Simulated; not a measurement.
Consider the energy of one form of In2Se3 over another. The value is E(A) − E(B), in meV per atom.

A: In2Se3 (P3m1), 10 atoms in the cell; this is a structure built by hand that this text hasn't matched to a measured one, k-point mesh 12×12×2 on the run's own vectors.
```xyz
10
Lattice="4.0525 0.0000 0.0000 -2.0262 3.5095 0.0000 0.0000 0.0000 19.3552" Properties=species:S:1:pos:R:3 pbc="T T T"
Se     2.0262     1.1698    -0.0813
In     0.0000     0.0000     1.2491
Se     0.0000     2.3397     2.9135
In     0.0000     2.3397     5.4420
Se     2.0262     1.1698     6.6930
Se     0.0000     0.0000    16.4280
In     0.0000     2.3397    15.1018
Se     2.0262     1.1698    13.4337
In     2.0262     1.1698    10.9070
Se     0.0000     0.0000     9.6533
```

B: In2Se3 (P3m1), 10 atoms in the cell; this is a structure built by hand that this text hasn't matched to a measured one, k-point mesh 12×12×2 on the run's own vectors.
```yaml
crystal:
  lattice:
    - [4.05386, 0.00000, 0.00000]
    - [-2.02693, 3.51075, 0.00000]
    - [0.00000, 0.00000, 19.17485]
  atoms:
    - { symbol: Se, position: [0.66667, 0.33333, 0.99646] }
    - { symbol: In, position: [0.00000, 0.00000, 0.06730] }
    - { symbol: Se, position: [0.33333, 0.66667, 0.15199] }
    - { symbol: In, position: [0.33333, 0.66667, 0.28506] }
    - { symbol: Se, position: [0.66667, 0.33333, 0.34889] }
    - { symbol: Se, position: [0.00000, 0.00000, 0.49284] }
    - { symbol: In, position: [0.33333, 0.66667, 0.56362] }
    - { symbol: Se, position: [0.66667, 0.33333, 0.64832] }
    - { symbol: In, position: [0.66667, 0.33333, 0.78140] }
    - { symbol: Se, position: [0.00000, 0.00000, 0.84504] }
```

All numbers come from an electronic-structure code, plane waves with PAW, the program's default PAW set, cutoff 420 eV, 500 eV for r2SCAN. The structures are at rest with PBE+D3(BJ); other levels are single points on them. HSE06 runs on coarser k-point meshes, mended by the PBE difference between the two meshes. Neutral cells; Fermi-Dirac smearing of at most 0.05 eV in the solids, energies taken to zero width. The lattices are those relaxed with PBE+D3(BJ), so at other levels the solids can be strained, which adds to the spread. A dispersion term (D3(BJ), or D4 for r2SCAN) was computed beside these levels and is taken off wherever the name lacks it. Static lattices, no vibrational contributions. The structures are the rest points that the relaxations reached, not proven lowest. The runs are scalar-relativistic, without spin-orbit coupling.

What is the computed value (r2SCAN+D4)?

11 meV/atom for A less B, so In2Se3 (P3m1) (B) lies lower.

How does the value move with the functional?


```
Level       value (meV/atom)  less r2SCAN+D4
----------  ----------------  --------------
PBE                        8              -3
PBE+D3(BJ)                11               0
r2SCAN                    10              -1
HSE06                     10              -1
```

The levels shown span only 3 meV/atom, too little to tell them apart.
